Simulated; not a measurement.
The reference is MnSi (space group P2_13, No. 198; a = 4.560 Å; ferromagnetic).

Calculations: unnamed code, r2SCAN, PAW, cutoff 500 eV, no spin-orbit coupling, earlier PAW set.

Base values:

The shortest interatomic distance comes out as 2.321 Å and the largest site moment comes out as 2.19 μB.

Now apply this change: cell and atoms relaxed at a pressure of 15 GPa.

Question: Predict the new shortest interatomic distance.

Answer: The shortest interatomic distance drops by 0.049 Å to 2.272 Å.

Question: Predict the new largest site moment.

Answer: The largest site moment drops by 0.17 μB, from 2.19 μB to 2.02 μB.

Other magnetic orders, which the real material may have, were not ruled out. Load acts through the strain it causes; cell and atoms are relaxed under it. Whether these cells are dynamically stable was not tested. No other phases were tried under pressure.
